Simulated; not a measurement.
# CaS (rock salt type) under epitaxial strain on (001)

In-plane vectors held, the normal and the atoms relaxed at PBE; strains carry about 0.1 % of mesh error. Materials are held in the type named, stable or not.

Methods: PBE (plane waves to 420 eV, PAW); PBE with spin-orbit coupling (plane waves to 420 eV, PAW); HSE06 (plane waves to 420 eV, PAW); HSE06 with spin-orbit coupling (plane waves to 420 eV, PAW). Geometries and values that name no level are of the first. Values not marked SOC have no spin–orbit coupling; PBE gaps are too small against experiment. HSE06 ran on meshes of its own (5×5×4, 4×4×3); its edges and gaps are taken over the mesh and over extra points off it, mostly where PBE has its edges.

| in-plane lattice of | strain a1 (%) | strain a2 (%) | strain along the normal (%) | PBE gap (eV) | HSE06 gap (eV) | HSE06+SOC gap (eV) |
|---|---|---|---|---|---|---|
| ScAs | -3.98 | -3.98 | +1.63 | 2.20 | 3.25 | – |
| CdS | -3.79 | -3.79 | +1.57 | 2.21 | 3.26 | – |
| MgSe | -3.57 | -3.57 | +1.46 | 2.22 | 3.27 | – |
| LiBr | -3.53 | -3.53 | +1.44 | 2.22 | 3.27 | – |
| BaO | -2.42 | -2.42 | +0.97 | 2.28 | 3.33 | 3.29 |
| YAs | +1.99 | +1.99 | -0.75 | 2.43 | 3.49 | – |
